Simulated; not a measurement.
Start of a relaxation of (MgTe)4/(HgTe)5 zinc blende (111) superlattice on InSb (MgTe held in this type, which need not be the stable form):

```yaml
crystal:
  lattice:
    - [4.69247, 0.00000, 0.00000]
    - [-2.34624, 4.06380, 0.00000]
    - [0.00000, 0.00000, 34.14688]
  atoms:
    - { symbol: Mg, position: [0.00000, 0.00000, 0.00000] }
    - { symbol: Te, position: [0.00000, 0.00000, 0.08154] }
    - { symbol: Mg, position: [0.33333, 0.66667, 0.10871] }
    - { symbol: Te, position: [0.33333, 0.66667, 0.19025] }
    - { symbol: Mg, position: [0.66667, 0.33333, 0.21743] }
    - { symbol: Te, position: [0.66667, 0.33333, 0.29896] }
    - { symbol: Mg, position: [0.00000, 0.00000, 0.32614] }
    - { symbol: Te, position: [0.00000, 0.00000, 0.40768] }
    - { symbol: Hg, position: [0.33333, 0.66667, 0.43594] }
    - { symbol: Te, position: [0.33333, 0.66667, 0.52071] }
    - { symbol: Hg, position: [0.66667, 0.33333, 0.54896] }
    - { symbol: Te, position: [0.66667, 0.33333, 0.63374] }
    - { symbol: Hg, position: [0.00000, 0.00000, 0.66199] }
    - { symbol: Te, position: [0.00000, 0.00000, 0.74676] }
    - { symbol: Hg, position: [0.33333, 0.66667, 0.77502] }
    - { symbol: Te, position: [0.33333, 0.66667, 0.85979] }
    - { symbol: Hg, position: [0.66667, 0.33333, 0.88805] }
    - { symbol: Te, position: [0.66667, 0.33333, 0.97282] }
```

These are PBE (plane waves to 420 eV, PAW) values and carry that method's errors. Scalar-relativistic, without spin–orbit coupling. Its k-point mesh 9×9×1, Fermi–Dirac width 0.01 eV.

Held fixed: cell quantities a, b, angles; free forces relaxed under 0.02 eV/Å.

Problem. What does it relax into, and how much energy is released?

Solution. The energy falls by 0.025 eV, and the end has space group P3m1, which the start had and the run cannot lower.

```yaml
crystal:
  lattice:
    - [4.69247, 0.00000, 0.00000]
    - [-2.34624, 4.06380, 0.00000]
    - [0.00000, 0.00000, 34.00403]
  atoms:
    - { symbol: Mg, position: [0.00000, 0.00000, 0.99861] }
    - { symbol: Te, position: [0.00000, 0.00000, 0.08180] }
    - { symbol: Mg, position: [0.33333, 0.66667, 0.10764] }
    - { symbol: Te, position: [0.33333, 0.66667, 0.19067] }
    - { symbol: Mg, position: [0.66667, 0.33333, 0.21648] }
    - { symbol: Te, position: [0.66667, 0.33333, 0.29954] }
    - { symbol: Mg, position: [0.00000, 0.00000, 0.32500] }
    - { symbol: Te, position: [0.00000, 0.00000, 0.40811] }
    - { symbol: Hg, position: [0.33333, 0.66667, 0.43636] }
    - { symbol: Te, position: [0.33333, 0.66667, 0.52083] }
    - { symbol: Hg, position: [0.66667, 0.33333, 0.54910] }
    - { symbol: Te, position: [0.66667, 0.33333, 0.63378] }
    - { symbol: Hg, position: [0.00000, 0.00000, 0.66224] }
    - { symbol: Te, position: [0.00000, 0.00000, 0.74686] }
    - { symbol: Hg, position: [0.33333, 0.66667, 0.77538] }
    - { symbol: Te, position: [0.33333, 0.66667, 0.85995] }
    - { symbol: Hg, position: [0.66667, 0.33333, 0.88861] }
    - { symbol: Te, position: [0.66667, 0.33333, 0.97356] }
```
